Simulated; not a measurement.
The starting structures come from a database of crystals and need not be the phases stable at ambient conditions.

By PBEsol, the system below comes out a metal.

Crystal: Mn (P6_3/mmc, hcp (Mg type), not sure to be the ambient phase, 2 atoms a cell, 10.8 Å³ an atom, -12 GPa at this level); planes in its conventional cell.

Level of theory: PBEsol (plane waves, PAW).

Ballistic conductance counts the channels of both spins, as a mean over 0.1 eV about the Fermi level; spin-orbit coupling is left out. The crystal was run non-magnetic; magnetic order wasn't tried.

```
plane  area (Å²)  G/A (10¹⁵ S/m²)
-----  ---------  ---------------
(100)       10.0              1.4
(001)        5.3              ___
(111)       18.1              ___
```

**Question.** Fill in the missing entries.

**Answer.** 
- (001), G/A (10¹⁵ S/m²): 2.0
- (111), G/A (10¹⁵ S/m²): 1.5
